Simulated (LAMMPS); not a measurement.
Pressure dependence of Mo (bcc) at 3760 K, from the melt.

Model: classical MD, pair style meam, file MoCoNiVFeAlCr_2nn.meam (LAMMPS).

```
P (GPa)   state                  volume       coordination number  self-diffusion coefficient of Mo (not corrected for cell size)
-------  ------  ----------------------  ------------------------  --------------------------------------------------------------
0        liquid  18.042 ± 0.003 Å³/atom  12.7 (counted to 3.82 Å)                                     (5.03 ± 0.10) × 10^-5 cm²/s
2        liquid  17.724 ± 0.003 Å³/atom  13.1 (counted to 3.86 Å)                                     (4.78 ± 0.10) × 10^-5 cm²/s
5        liquid  17.352 ± 0.003 Å³/atom  12.9 (counted to 3.78 Å)                                     (4.18 ± 0.05) × 10^-5 cm²/s
```

Caution: a run this short can hold a crystal over, or a liquid under, the potential's own melting point, which these runs don't give.

Estimate the isothermal bulk modulus at zero pressure. A parabola P(ln V) through the three points gives −dP/d ln V = 100 GPa at zero pressure.

States go by the mean squared displacement: a species diffuses where it passes 1.5 Å², still rises and gives D over 1e-6 cm²/s; a crystal has left its structure where atoms lie 0.35 Å off their sites on average or a cubic box changes its shape by 3 %, or the axial ratios of another lie 8 % off the starting cell's, which the potential's own relaxation can also do.

Errors of D are the spread over four groups of atoms in one short run; a floor of about 5 %, a picked value, is safer.

The ± values are statistical; the model's systematic error is not in them.
